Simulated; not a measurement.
## C: stress against strain

C (diamond, Fd-3m, 5.695 Å³/atom at rest) under an equal strain ε in the (111) plane with the normal axis free, as in a coherent film. PBE in a plane-wave DFT program (PAW, default set), 420 eV, 16×16×16 Γ-centred mesh, Fermi-Dirac smearing 0.05 eV; ions are relaxed within the symmetry of each cell. Stress is positive for a compressed cell.

Here s stands for strain and y for stress xx.

```
strain (%)  stress xx (GPa)
----------  ---------------
-1.25                 16.31
-0.83                 10.62
-0.42                  5.27
0.00                   0.00
0.42                  -5.07
0.83                  -9.83
1.25                 -14.52
2.50                      ?
```

The 7 complete rows are fitted with a straight line, y against s. Means: s 0, y 0.397. About the means, the sum of products is -59.854 and the sum of squares of s is 4.8556; the slope is their ratio. Least squares gives y = 0.397 - 12.3268·s. Residuals (row less fit): 0.504, -0.008, -0.304, -0.397, -0.290, 0.004, 0.492; standard error 0.408 (degrees of freedom: 5). The slope gives the biaxial elastic modulus of this plane = 1233 ± 18 GPa.

### Question
What does the fit predict for y at s = 2.50, and how far is the calculated value from it?

### Answer
y = 0.397 - 12.3268 × 2.50 = -30.420 GPa. The calculation gives -27.39 GPa, 3.030 GPa above the prediction (6.9 % of the range of y in the table). The row lies outside the fitted rows, so this is an extrapolation. From the scatter of the fitted rows alone, a prediction at this place has a standard error of 0.635 GPa, so the miss is 4.8 times that.

One order more, fitted to all 13 runs of the series, follows each within 0.06, so the miss is the next term of a smooth law. Rows are the converged runs of the series near zero and its far end; series whose fitted rows scatter by over a few per cent of the range, as at a crossing or softening among them, aren't shown in this form. Most that stay on the fit to the last digits aren't either.
